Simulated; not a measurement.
# Response to strain in KNbO3

Consider KNbO3 in the cubic perovskite structure (space group Pm-3m, No. 221).

```
CELL_PARAMETERS angstrom
      3.98649     0.00000     0.00000
      0.00000     3.98649     0.00000
      0.00000     0.00000     3.98649
ATOMIC_POSITIONS crystal
  K  0.00000 0.00000 0.00000
  Nb 0.50000 0.50000 0.50000
  O  0.00000 0.50000 0.50000
  O  0.50000 0.50000 0.00000
  O  0.50000 0.00000 0.50000
```

Cartesian axes are those of the cell as printed.

Strains are applied to the cell and any free atomic positions relax.

Levels (PAW): PBEsol (420 eV, spin-orbit coupling left out); r2SCAN (500 eV, no SOC); HSE06 (420 eV, no SOC).

Band gaps by level, all at the geometries relaxed with PBEsol:

```
case                             PBEsol   r2SCAN    HSE06
------------------------------  -------  -------  -------
base                            1.53 eV  1.97 eV  2.85 eV
uniaxial strain ε_xx = −1.06 %  1.53 eV  1.97 eV        ?
uniaxial strain ε_yy = −5.80 %  1.55 eV        ?        ?
uniaxial strain ε_zz = −0.75 %  1.53 eV  1.97 eV  2.85 eV
```

### Question
What belongs in the blanks?

### Answer

- uniaxial strain ε_xx = −1.06 %, HSE06: 2.86 eV
- uniaxial strain ε_yy = −5.80 %, r2SCAN: 2.00 eV
- uniaxial strain ε_yy = −5.80 %, HSE06: 2.90 eV

Single points use the geometry relaxed with PBEsol. The hybrid gap comes from the SCF mesh plus the semilocal run's edge points and a few special points and is an upper bound. No phonon test of stability was made. Many cubic perovskites are stable only at high temperature; tilts and polar distortions were not tested. This is not the structure that KNbO3 has at room temperature and ambient pressure.
